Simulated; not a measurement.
The parent structure is K$_{2}$S in the anti-fluorite structure (space group Fm-3m, No. 225; a = 7.462 Å).

Structures relaxed with plane-wave PAW DFT at the PBE level (unnamed code 420 eV), without spin-orbit coupling.

Base:

Simulated powder pattern, Cu Kα1, λ = 1.54056 Å (kinematic, ideal powder, no thermal factors, no anomalous dispersion; the 14 strongest lines at most, above 2 %, up to 2θ = 90°):

```csv
2θ (°),I/Imax (%),hkl
20.60,23,(111)
23.83,23,(200)
33.95,100,(220)
40.04,9.9,(311)
41.90,6.2,(222)
48.78,16,(400)
53.48,3.9,(331)
54.99,7.3,(420)
60.76,30,(422)
64.88,2.8,(333)
71.46,8.9,(440)
75.28,2.8,(531)
76.54,2.8,(442)
81.52,12,(620)
```

After one change:

Simulated powder pattern, Cu Kα1, λ = 1.54056 Å (kinematic, ideal powder, no thermal factors, no anomalous dispersion; the 14 strongest lines at most, above 2 %, up to 2θ = 90°):

```
2θ (°)  I/Imax (%)
------  ----------
19.57           23
22.64           22
32.23          100
37.99           10
39.75          6.3
46.22           16
50.65          4.0
52.06          7.6
57.47           31
61.31          2.9
67.44          9.1
72.14          2.9
76.72           12
85.67          3.1
```

Q: What was done to the base?
A) pressure −2 GPa
B) pressure 0.3 GPa
C) pressure 7.5 GPa
D) pressure 3 GPa

A: A, pressure −2 GPa. Its volume per atom is 40.31 Å³ against 34.62 Å³, and its space group is Fm-3m (No. 225).

Load acts through the strain it causes; cell and atoms are relaxed under it. Stability against distortions was not tested. No other phases were tried under pressure.
